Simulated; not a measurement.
# Defect calculation: Ti vacancy (V_Ti) in metastable TiSi2 (Cmcm)

Method: PBE, PAW (plane waves to 420 eV). Details: 144-site cell; 3×3×4 shifted k-points; start: the Ti site; no Hubbard U; energies good to tenths of an eV; the relaxation kept the symmetry of the starting site; flagged in the runs: a host that isn't quite at rest in this cell.

Nearest neighbours after relaxation, in Å (the list isn't the full shell): of the emptied site: Si 2.44, Si 2.44, Si 2.44, Si 2.44, Si 2.58, Si 2.58, Si 2.60, Si 2.60.

Formation energies E_f are those of the neutral cell. Chemical conditions: Si-rich (Δμ(Ti) = -1.70 eV; only phases computed here count, gases as isolated molecules at 0 K); Ti-rich (Δμ(Ti) = -1.40 eV, bounded by TiSi (Pnma); only phases computed here count, gases as isolated molecules at 0 K). Reference phases: Ti: hcp Ti.

```tsv
charge	moment (μB)	largest move off a lattice site (Å)	E_f, Si-rich (eV)	E_f, Ti-rich (eV)
0	not spin-polarised	0.17	1.01	1.31
```

Flagged in the runs: a host that isn't quite at rest in this cell.

All states together cost roughly 2.3 core-hours.
